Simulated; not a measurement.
DyRh2 (Fd-3m, No. 227), treated with PBEsol (plane waves, PAW).

Run with plane-wave cutoff 520 eV, 14×14×14 k mesh, Fermi–Dirac smearing 0.05 eV, spin-polarised with parallel moments, scalar-relativistic PAW data made under PBE.

Cell (relaxed at this level):

```yaml
crystal:
  lattice:
    - [0.00000, 3.71016, 3.71016]
    - [3.71016, 0.00000, 3.71016]
    - [3.71016, 3.71016, 0.00000]
  atoms:
    - { symbol: Dy, position: [0.00000, 0.00000, 0.00000] }
    - { symbol: Dy, position: [0.25000, 0.25000, 0.25000] }
    - { symbol: Rh, position: [0.62500, 0.62500, 0.62500] }
    - { symbol: Rh, position: [0.12500, 0.62500, 0.62500] }
    - { symbol: Rh, position: [0.62500, 0.62500, 0.12500] }
    - { symbol: Rh, position: [0.62500, 0.12500, 0.62500] }
```

Predict the bulk modulus.


- bulk modulus = 167 GPa

The run finds no gap.

Note: the magnetic order was assumed, not searched for or taken from measurement; the bulk modulus is −V dP/dV from two relaxed cells at ±2 % in volume; the 4f shell is treated without U or exact exchange, so its levels and filling can be wrong.

The run started spin-polarised and ended ferromagnetic, with a spin moment of 9.81 μB per cell.

Spin–orbit coupling is not included.

Static lattice: no zero-point or thermal effects.

The result took about 15 core-minutes (a rough figure).
